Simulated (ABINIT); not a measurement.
Variants of one calculation on Re₂C (P6_3/mmc, 6 atoms in the cell)

```xyz
6
Lattice="2.8872 0.0000 0.0000 -1.4436 2.5004 0.0000 0.0000 0.0000 9.9714" Properties=species:S:1:pos:R:3 pbc="T T T"
Re     0.0000     1.6669     6.0661
Re     1.4436     0.8335     3.9053
Re     1.4436     0.8335     1.0804
Re     0.0000     1.6669     8.8910
C      0.0000     1.6669     2.4928
C      1.4436     0.8335     7.4785
```

Base run A: ABINIT 10.0.3 with LDA (PW92), PAW (JTH v2.0 LDA PAW), self-consistent single point.

Its settings: pseudos = [Re.LDA_PW-JTH.xml, C.LDA_PW-JTH.xml]; ecut = 21 Ha; pawecutdg = 42 Ha; pawxcdev = 0; occopt = 3; tsmear = 0.00367493 Ha; ngkpt = 7 7 2; nshiftk = 1; shiftk = 0 0 0; potentials = JTH v2.0 LDA PAW; nband = 43; kptopt = 1; nstep = 50; tolvrs = 1e-12.

The starting cell comes from a database of computed structures (which also holds hypothetical and non-ambient phases and stackings), without a prior relaxation at this level. Its lattice was rescaled by a random factor within 2.5 % of one. Spin polarisation is off. In the base run, with a pressure of about -26 GPa the cell is away from its equilibrium volume at this level.

ΔF is the free energy per atom less that of run A. 

Only run I takes the one-centre exchange-correlation terms from a truncated expansion (pawxcdev = 2). The other runs evaluate them in full on an angular grid.

Run A gave: pressure (GPa) -26.02; largest force (eV/Å) 0.041; k-points 16.

Runs:
- B: tsmear: 0.00367493 Ha → 0.0110248 Ha; ngkpt: 7 7 2 → 9 9 3
- C: ngkpt: 7 7 2 → 9 9 3; shiftk: 0 0 0 → 0.5 0.5 0.5
- D: lattice scaled by 0.985; ecut: 21 Ha → 13 Ha; pawecutdg: 42 Ha → 26 Ha
- E: kptopt: 1 → 2
- F: tolvrs: 1e-12 → default; toldfe: default → 3.7e-06 Ha
- G: istwfk: default → *1; wfoptalg: default → 1; paral_kgb: default → 1
- H: diemix: default → 0.6
- I: pawxcdev: 0 → 2
- J: diemac: default → 100

Task: What does run C change against A?

Result: The free energy falls by 3.2 meV/atom, the pressure hardly changes (-26.02 to -26.10 GPa) and the largest force goes from 0.041 to 0.176 eV/Å, so the forces of run A aren't converged with the k-mesh. The shifted mesh also breaks the hexagonal symmetry.

Task: What does run D change against A?

Result: The free energy rises by 113 meV/atom, the pressure goes from -26.02 to -16.00 GPa and the largest force goes from 0.041 to 0.101 eV/Å. Since the cell of run A is under tension, a slight compression alone would lower the energy; the rise comes from the lower cutoff. The forces on the Re atoms also reverse their direction, so they change by more than the two magnitudes suggest.

| run | ΔF (meV/atom) | pressure (GPa) | largest force (eV/Å) | k-points |
|---|---|---|---|---|
| A | 0.00 | -26.02 | 0.041 | 16 |
| B | -44.3 | -25.17 | 0.333 | 24 |
| C | -3.2 | -26.10 | 0.176 | 50 |
| D | 112.8 | -16.00 | 0.101 | 16 |
| E | 0.00 | -26.02 | 0.041 | 50 |
| F | 0.00 | -26.05 | 0.040 | 16 |
| G | 0.00 | -26.02 | 0.041 | 16 |
| H | 0.00 | -26.02 | 0.041 | 16 |
| I | 0.00 | -26.02 | 0.041 | 16 |
| J | 0.00 | -26.02 | 0.041 | 16 |
